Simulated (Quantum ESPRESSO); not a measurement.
A self-consistent single point of Y5Si3C (P6_3/mcm, 18 atoms in the cell) with Quantum ESPRESSO.

Method: PBEsol, GBRV 1.5 ultrasoft (PBESOL) pseudopotentials (plane waves; Quantum ESPRESSO).

```yaml
crystal:
  lattice:
    - [8.49101, 0.00000, 0.00000]
    - [-4.24551, 7.35343, 0.00000]
    - [0.00000, 0.00000, 6.49771]
  atoms:
    - { symbol: Y, position: [0.33333, 0.66667, 0.50000] }
    - { symbol: Y, position: [0.66667, 0.33333, 0.50000] }
    - { symbol: Y, position: [0.66667, 0.33333, 0.00000] }
    - { symbol: Y, position: [0.33333, 0.66667, 0.00000] }
    - { symbol: Y, position: [0.77648, 0.00000, 0.25000] }
    - { symbol: Y, position: [0.22352, 0.00000, 0.75000] }
    - { symbol: Y, position: [0.77648, 0.77648, 0.75000] }
    - { symbol: Y, position: [0.22352, 0.22352, 0.25000] }
    - { symbol: Y, position: [0.00000, 0.77648, 0.25000] }
    - { symbol: Y, position: [0.00000, 0.22352, 0.75000] }
    - { symbol: Si, position: [0.40898, 0.00000, 0.25000] }
    - { symbol: Si, position: [0.59102, 0.00000, 0.75000] }
    - { symbol: Si, position: [0.40898, 0.40898, 0.75000] }
    - { symbol: Si, position: [0.59102, 0.59102, 0.25000] }
    - { symbol: Si, position: [0.00000, 0.40898, 0.25000] }
    - { symbol: Si, position: [0.00000, 0.59102, 0.75000] }
    - { symbol: C, position: [0.00000, 0.00000, 0.50000] }
    - { symbol: C, position: [0.00000, 0.00000, 0.00000] }
```

Reference input (self-consistent single point, DFT, PBEsol, plane waves, GBRV 1.5 ultrasoft (PBESOL) pseudopotentials): ecutwfc = 40 Ry; ecutrho = 320 Ry; occupations = smearing; smearing = marzari-vanderbilt; degauss = 0.0147 Ry; potentials = {Y: y_pbesol_v1.4.uspp.F.UPF, Si: si_pbesol_v1.uspp.F.UPF, C: c_pbesol_v1.2.uspp.F.UPF}; K_POINTS = automatic 3 3 3 0 0 0; conv_thr = 1e-11 Ry; mixing_beta = 0.4. This run's input differs from it in these lines:

```diff
@@ -19,2 +19,3 @@
  degauss = 0.0147
+ nbnd = 71
 /
```

Output, abridged:

```
     Self-consistent Calculation

     iteration #  1     ecut=    40.00 Ry     beta= 0.40

     total energy              =   -1006.53787269 Ry
     estimated scf accuracy    <       3.28846312 Ry

     iteration #  2     ecut=    40.00 Ry     beta= 0.40

     total energy              =   -1006.12517634 Ry
     estimated scf accuracy    <      11.30828914 Ry

     iteration #  3     ecut=    40.00 Ry     beta= 0.40

     total energy              =   -1007.72170084 Ry
     estimated scf accuracy    <       0.46228131 Ry

   [... 29 blocks of this kind left out ...]

     iteration # 33     ecut=    40.00 Ry     beta= 0.40

     total energy              =   -1007.75623239 Ry
     estimated scf accuracy    <          3.5E-11 Ry

     iteration # 34     ecut=    40.00 Ry     beta= 0.40
     End of self-consistent calculation

     the Fermi energy is    11.0252 ev

!    total energy              =   -1007.75623239 Ry
     estimated scf accuracy    <          1.2E-12 Ry
     smearing contrib. (-TS)   =       0.00000000 Ry
     internal energy E=F+TS    =   -1007.75623239 Ry

     convergence has been achieved in  34 iterations

     Forces acting on atoms (cartesian axes, Ry/au):

     atom    1 type  1   force =    -0.00000000   -0.00000000    0.00000000
     atom    2 type  1   force =     0.00000000    0.00000000    0.00000000
     atom    3 type  1   force =     0.00000000    0.00000000    0.00000000
     atom    4 type  1   force =     0.00000000   -0.00000000    0.00000000
     atom    5 type  1   force =     0.00654724   -0.00000000    0.00000000
   [... lines left out ...]

     Total force =     0.017994     Total SCF correction =     0.000003

          total   stress  (Ry/bohr**3)                   (kbar)     P=      -43.10
  -0.00026889   0.00000000   0.00000000          -39.55        0.00        0.00
   0.00000000  -0.00026889   0.00000000            0.00      -39.55        0.00
   0.00000000   0.00000000  -0.00034124            0.00        0.00      -50.20

   JOB DONE.
```

The run converged in 34 iterations, but with wrong occupations: the cell's 142 electrons fill all 71 bands, so no empty band is left for the smearing to act on (-TS is zero), and the partly filled bands of this metal can't be described. The printed Fermi energy (11.03 eV) is therefore meaningless; the reference run, with 85 bands, gives 9.73 eV. Against the reference run the free energy rises by 6.4 meV/atom, the pressure hardly changes (-4.33 to -4.31 GPa) and the largest force goes from 0.277 to 0.168 eV/Å. The full log also holds: “c_bands:  1 eigenvalues not converged”.

The starting cell comes from a database of computed structures (which also holds hypothetical and non-ambient phases and stackings), without a prior relaxation at this level. Its lattice was rescaled by a random factor within 2.5 % of one. With a pressure of about -4 GPa the cell is away from its equilibrium volume at this level.

Cost on one core of a shared machine: roughly 9 min.
